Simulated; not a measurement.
Base system: PbO (space group P4/nmm, No. 129; a = 4.034 Å, c = 4.994 Å; layered, stacked along the Cartesian z axis). Axes: x, y, z lie along a, b, c of the conventional cell.

Method: PBE-D3(BJ), no SOC.

Now apply this change: the cell is scaled by 1.0120 in all directions, atoms relaxed at fixed cell.

Q: Predict the stress tensor and what it implies for the stiffness.

A: Stress of the strained cell less that of the base (GPa, compression positive):
```
  -1.58    0.00    0.00
   0.00   -1.58    0.00
   0.00    0.00   -0.53
```

Then B = −ΔP/(ΔV/V₀) with ΔV/V₀ = 0.0364 gives secant stiffness values (nonlinear terms included at this strain): B (at held cell shape, above the free-shape value) ≈ 34 GPa.

No phonon test of stability was made. The D3 term's C6 switches between coordination references near this geometry, which can add small steps to energies.
